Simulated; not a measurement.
Surface energy of the (21-30) surface of MoP in its 1x1 cell (cut with top plane P, bottom plane Mo), outermost plane spacing 0.35 Å in the ideal cut, worked from total energies, which count from the potentials' own zero.

All values below come from PBE (plane waves to 420 eV, PAW).

Slab: 20 atoms, Mo10P10, 9.9 Å thick at the start (thin: gaps and levels are the slab's own); k 12x5x1, smearing 0.1 eV, dipole-corrected; all atoms relaxed; symmetry of the start imposed; no spin, no spin-orbit, no U.

| quantity | value |
|---|---|
| slab, Mo10P10 | -57122.6723 eV |
| bulk cell, MoP, on the slab's in-plane mesh | -5713.0662 eV |
| area of one face | 27.389 Å² |

Q: What surface energy follows, as the mean over the slab's two faces?

A: the slab holds N = 10 bulk cells, so E(slab) − N·E(bulk) = 7.990 eV. Divided by 2A = 54.78 Å² this is 145.9 meV/Å², and with 1 eV/Å² = 16.02 J/m², γ = 2.34 J/m².
